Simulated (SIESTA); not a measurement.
A user runs SIESTA on CdS (P6_3mc, 12 atoms in the cell) and asks whether the run is sound. The aim is a self-consistent single point with DFT, GGA PBE, numerical atomic orbitals DZP, PseudoDojo PBE standard norm-conserving potentials (rewritten from UPF to PSML).

Input:

```
# files in the folder: Cd.psml S.psml (PseudoDojo PBE standard)
SystemName  CdS
SystemLabel CdS

NumberOfAtoms                12
NumberOfSpecies              2
%block ChemicalSpeciesLabel
  1 48 Cd
  2 16 S
%endblock ChemicalSpeciesLabel
LatticeConstant              4.182285 Ang
%block LatticeVectors
     1.000000000    0.000000000    0.000000000
    -0.499999880    0.866025390    0.000000000
     0.000000000    0.000000000    4.906958278
%endblock LatticeVectors
AtomicCoordinatesFormat      Fractional
%block AtomicCoordinatesAndAtomicSpecies
     0.000000000    0.000000000    0.000000000  1
     0.000000000    0.000000000    0.500000000  1
     0.666667000    0.333333000    0.833250000  1
     0.333333000    0.666667000    0.333250000  1
     0.666667000    0.333333000    0.166500000  1
     0.333333000    0.666667000    0.666500000  1
     0.000000000    0.000000000    0.874600000  2
     0.000000000    0.000000000    0.374600000  2
     0.666667000    0.333333000    0.707850000  2
     0.333333000    0.666667000    0.207850000  2
     0.666667000    0.333333000    0.041500000  2
     0.333333000    0.666667000    0.541500000  2
%endblock AtomicCoordinatesAndAtomicSpecies

XC.functional                GGA
XC.authors                   PBE
PAO.BasisSize                DZP
PAO.EnergyShift              0.2 Ry
MeshCutoff                   300 Ry
%block kgrid.MonkhorstPack
    6   0   0  0.0
    0   6   0  0.0
    0   0   1  0.0
%endblock kgrid.MonkhorstPack
OccupationFunction           MP
OccupationMPOrder            0
ElectronicTemperature        0.136 eV

MaxSCFIterations             150
SCF.Mixer.Method             Broyden
SCF.Mixer.Weight             0.25
SCF.Mixer.History            8
SCF.DM.Tolerance             1.0E-04
Diag.ParallelOverK           true
WriteForces                  true
```

Log, with long lists cut:

```
reinit: Reading from file input.fdf

reinit: System Name: CdS
reinit: System Label: CdS

coor:   Atomic-coordinates input format  =     Fractional

siesta: Atomic coordinates (Bohr) and species
siesta:      0.00000   0.00000   0.00000  1        1
siesta:      0.00000   0.00000  19.39076  1        2
   [... lines left out ...]
diag: Orthogonalization factor                      =  0.100E-05
diag: Memory factor                                 =  1.0000

superc: Internal auxiliary supercell:     3 x     3 x     3  =      27
superc: Number of atoms, orbitals, and projectors:    324   5184   5832

                        Single-point calculation

superc: Internal auxiliary supercell:     3 x     3 x     3  =      27
superc: Number of atoms, orbitals, and projectors:    324   5184   5832

outcell: Unit cell vectors (Ang):
        4.182285    0.000000    0.000000
       -2.091142    3.621965    0.000000
        0.000000    0.000000   20.522298

outcell: Cell vector modules (Ang)   :    4.182285    4.182285   20.522298
outcell: Cell angles (23,13,12) (deg):     90.0000     90.0000    120.0000
outcell: Cell volume (Ang**3)        :    310.8736
new_DM -- step:     1
Initializing Density Matrix...

Attempting to read DM from file... Failed...
DM filled with atomic data:

InitMesh: MESH = 40 x 40 x 216 = 345600
InitMesh: Mesh cutoff (required, used) =   300.000   306.166 Ry

stepf: Methfessel-Paxton step function
       Using Hermite-Gauss polynomials of order  0
        iscf     Eharris(eV)        E_KS(eV)     FreeEng(eV)     dDmax    Ef(eV) dHmax(eV)
   scf:    1   -27465.069405   -29140.630723   -29141.631584  1.091663 15.184181 76.530940
   scf:    2   -29872.974481   -29980.997800   -29980.998653  1.142136  6.198358 12.258032
   scf:    3   -30050.247602   -30020.377003   -30020.377003  0.286694  5.743110  5.210814
   scf:    4   -30033.743931   -30029.577086   -30029.577086  0.263694  5.930848  0.395549
   scf:    5   -30029.744126   -30029.672344   -30029.672344  0.025098  6.063735  0.180315
   scf:    6   -30029.660295   -30029.671629   -30029.671629  0.012908  6.144041  0.331755
   scf:    7   -30029.686736   -30029.680000   -30029.680000  0.003665  6.214232  0.147407
   scf:    8   -30029.683481   -30029.681992   -30029.681992  0.002062  6.246624  0.056871
   scf:    9   -30029.682510   -30029.682292   -30029.682292  0.000804  6.193186  0.017996
   scf:   10   -30029.682347   -30029.682329   -30029.682329  0.000388  6.199694  0.000769
   scf:   11   -30029.682329   -30029.682329   -30029.682329  0.000024  6.199422  0.000544
SCF Convergence by DM+H criterion
max |DM_out - DM_in|         :     0.0000237024
max |H_out - H_in|      (eV) :     0.0005435996
SCF cycle converged after 11 iterations

Using DM_out to compute the final energy and forces

siesta: E_KS(eV) =           -30029.6823

siesta: E_KS - E_eggbox =    -30029.6823

siesta: Atomic forces (eV/Ang):
     1    0.000426   -0.000247    0.139524
     2   -0.000427    0.000245    0.139524
     3   -0.000397    0.000228    0.110552
     4    0.000397   -0.000228    0.110552
     5    0.000340   -0.000196    0.105674
     6   -0.000340    0.000196    0.105674
     7    0.000347   -0.000201   -0.019506
     8   -0.000347    0.000201   -0.019506
     9    0.000430   -0.000250   -0.017193
    10   -0.000430    0.000250   -0.017193
   [... lines left out ...]
siesta: FreeEng =    -30029.682329
   [... lines left out ...]
siesta:     0.000030    0.484049   -0.000000
siesta:    -0.000000   -0.000000    0.478082

siesta: Cell volume =        310.873615 Ang**3

siesta: Pressure (static):
siesta:                Solid            Molecule  Units
siesta:          -0.00525017         -0.00524503  Ry/Bohr**3
siesta:          -0.48204835         -0.48157674  eV/Ang**3
siesta:        -772.32660827       -771.57099546  kBar
```

**Question.** Is anything amiss in this input, and did it matter?

**Answer.** The run is not sound. The fault is an energy shift that confines the orbitals too tightly. A large shift gives short orbitals and a poorer basis. To fix it, use a small shift. The run converged in 11 iterations without an error; against the sound input the free energy goes up by 32.9 eV/atom, the pressure goes from -0.24 to -77.23 GPa, the largest force goes from 0.059 to 0.140 eV/Å and the gap on the mesh goes from 1.297 to 1.272 eV.

An input that runs soundly differs in these lines (not the only fix; some lines may just follow from the change or write a value another way):
```diff
-PAO.EnergyShift              0.2 Ry
+PAO.EnergyShift              0.005 Ry
```

With that input, the run converged in 9 iterations: free energy E − TS -30424.5645 eV; top of the valence band (on the code's own zero) -4.85 eV; gap on the k-point mesh 1.30 eV; pressure -0.24 GPa; largest force (vector length) 0.059 eV/Å (DFT, GGA PBE, numerical atomic orbitals DZP, PseudoDojo PBE standard norm-conserving potentials (rewritten from UPF to PSML)).

On the sound input: the starting cell was generated: these elements placed on a structure prototype, without a prior relaxation; it need not be a known phase or ordering of this composition. Its lattice was rescaled by a random factor within 2.5 % of one. Values carry the incompleteness of an atom-centred basis.
